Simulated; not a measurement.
Strongest site found for O on several surfaces, against ½ O2(g).

These are PBE (plane waves to 420 eV, PAW) values and carry that method's errors.

Counted are starts at which the adsorbate stayed whole and on top. Thin slabs; no dispersion, zero-point or thermal terms; negative values mean binding.

| surface, area an adsorbate | bonded to | E_ads (eV) | shortest bond to the host (Å) |
|---|---|---|---|
| bcc Mo (110), 28 Å² | 3 Mo | (withheld) | 2.02 |
| fcc Pt (111), 27 Å² | 3 Pt | (withheld) | 2.03 |
| hcp Ru (0001), 13 Å² | 3 Ru | -2.57 | 1.99 |
| fcc Pt (111), 14 Å² | 3 Pt | (withheld) | 2.02 |

Problem. Complete the blanks.

Solution. 
- bcc Mo (110), 28 Å², E_ads (eV): -4.18
- fcc Pt (111), 27 Å², E_ads (eV): -1.11
- fcc Pt (111), 14 Å², E_ads (eV): -0.82
